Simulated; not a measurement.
# Planar faults of MgSe

In-plane lattice held at the perfect crystal's; energies per fault against the perfect crystal. 3C is zinc blende and 2H wurtzite, both with fourfold coordination; bulk MgSe usually takes the rock-salt structure, which isn't treated here.

Method: PBE (plane waves to 420 eV, PAW). No spin–orbit coupling; PBE gaps are too small against experiment.

```tsv
fault	layers in the cell	energy (mJ/m²)	excess height (Å)
extrinsic fault in 3C	10	-20	-0.04
I2 fault in 2H	14	23	+0.03
E fault in 2H	9	34	+0.06
I1 fault in 2H	8	11	+0.02
intrinsic fault in 3C	8	-20	-0.03
twin boundary in 3C	8	-10	-0.02
```
